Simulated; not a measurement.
# Quick settings and what they miss: a (001) slab of LaOF (cut from a parent of space group no. 129; 12 atoms in the cell)

Self-consistent single point.

```
LaFO
1.0
    4.02041     0.00000     0.00000
    0.00000     4.02041     0.00000
    0.00000     0.00000    24.37370
La O F
4 4 4
Direct
  0.50000   0.00000   0.33865
  0.00000   0.50000   0.47427
  0.50000   0.00000   0.57718
  0.00000   0.50000   0.71281
  0.00000   0.00000   0.28719
  0.50000   0.50000   0.28719
  0.00000   0.00000   0.52573
  0.50000   0.50000   0.52573
  0.50000   0.50000   0.40646
  0.00000   0.00000   0.40646
  0.50000   0.50000   0.64499
  0.00000   0.00000   0.64499
```

Computed with LDA (PW92), PAW files made with PBE (plane waves).

Base settings: basis.ecutwfc = 420 eV; kpoints.mp_grid.grid = 4 4 1; hamiltonian.xc = lda; hamiltonian.pseudopotentials = {kind: paw} (the program's default PAW files); scf.occupations.method = gaussian; scf.occupations.width = 0.272 eV.

Tight run (finer mesh or higher cutoff; not a proven limit): basis.ecutwfc: 420 eV → 590 eV; kpoints.mp_grid.grid: 4 4 1 → 6 6 1; scf.convergence.dr2_threshold: default (1e-07 eV) → 1e-09 eV. It gave Fermi level (on the code's own zero) 1.78 eV; pressure averaged over the cell with its vacuum -3.07 GPa; largest force (vector length) 2.384 eV/Å.

Quick runs, as changes from the base:
- A: the base itself
- B: basis.ecutwfc: 420 eV → 210 eV; scf.occupations.width: 0.272 eV → 0.2 eV
- C: basis.ecutwfc: 420 eV → 335 eV; kpoints.mp_grid.grid: 4 4 1 → 2 2 1
- D: basis.ecutwfc: 420 eV → 250 eV; kpoints.mp_grid.grid: 4 4 1 → 6 6 1; hamiltonian.xc: lda → pbesol [PBEsol]
- E: basis.ecutwfc: 420 eV → 210 eV; kpoints.mp_grid.grid: 4 4 1 → 2 2 1; scf.occupations.method: gaussian → methfessel_paxton; scf.occupations.width: 0.272 eV → 0.136 eV

Energies are extrapolated to zero smearing width, which holds to low order in the width alone.

Dashes: time of B, C, E, under 30 s; energy of D, another energy zero.

† marks runs with another functional, U, potentials or spin treatment: their distance from the tight run is not a convergence error alone.

The count of work is k-points × plane waves × bands × iterations; it is no time. Core times come from one kind of shared machine and are given to one figure; runs under 30 s give none.

The starting cell comes from a database of computed structures (which also holds hypothetical and non-ambient phases and stackings), without a prior relaxation at this level. The slab is cut from that crystal, and its faces are unrelaxed. Its lattice was rescaled in the plane by a random factor within 2.5 % of one. Spin polarisation is off, though cut faces can carry moments; the slab shows no gap. The two faces of this cut differ, and no dipole correction was used. In the base run, forces exceed 1 eV/Å. Without a gap this mesh is coarse (it stands for a supercell whose shortest in-plane vector is 16 Å).

| run | energy less tight (meV/atom) | largest miss in a force vector (eV/Å) | count of work / tight | core time / tight (rough) |
|---|---|---|---|---|
| A | 2.8 | 0.013 | 0.31 | 0.3 |
| B | 4069.6 | 1.697 | 0.15 | – |
| C | 113.3 | 0.282 | 0.14 | – |
| D† | – | 0.490 | 0.31 | 0.3 |
| E | 4039.6 | 1.502 | 0.084 | – |

Among the runs at the tight run's level, the energy misses run from 2.8 to 4069.6 meV/atom.

Left out of this page: 1 run of the series outside the window shown, repeating another row's setting, or not comparable.

Keys are those of the program.
